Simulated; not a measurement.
# PtS2 under a change: uniaxial strain ε_zz = −1.50 %

Consider PtS$_{2}$ in the CdI2 type structure (space group P-3m1, No. 164; a = 3.560 Å, c = 4.382 Å; layered; relaxed with 0.1 eV smearing). Axes: x lies along a and z along c of the hexagonal cell.

Now apply this change: the cell is compressed by 1.50 % along z with no lateral relaxation, atoms relaxed at fixed cell.

Level of theory: PBEsol-D3(BJ), no spin-orbit coupling. Settings: 19×19×13 k-points, 0.1 eV Fermi–Dirac smearing.

```csv
quantity,base,changed,shift
volume per atom,16.03 Å³,15.79 Å³,-0.24 Å³
space group,P-3m1 (No. 164),P-3m1 (No. 164),–
energy relative to the base (free energy F),0 meV/atom,+1.0 meV/atom,+1.0 meV/atom
"pressure (mean of the normal stresses, compression positive)",0.0 GPa,1.0 GPa,+1.0 GPa
band gap,zero,zero,–
largest internal atomic displacement,–,0.012 Å,–
"stress (xx, yy, zz, yz, xz, xy; compression positive)",–,"(0.8, 0.8, 1.4, 0.0, 0.0, 0.0) GPa",–
```

Final structure:

```
PtS2
1.0
    3.55953     0.00000     0.00000
   -1.77976     3.08264     0.00000
    0.00000     0.00000     4.31673
Pt S
1 2
Direct
  0.00000   0.00000   0.00000
  0.33333   0.66667   0.27420
  0.66667   0.33333   0.72580
```

Cost of the whole job for the changed cell (relaxation, final SCF and bands): very roughly 100 core-seconds.

No phonon test of stability was made. The final runs are not spin-polarised. This level pulls the layers of PtS2 much too close together: the relaxed c axis is far shorter than in the real crystal, which is a semiconductor. The zero gap, and the stresses and energy under strain, belong to this collapsed structure and not to the real material.
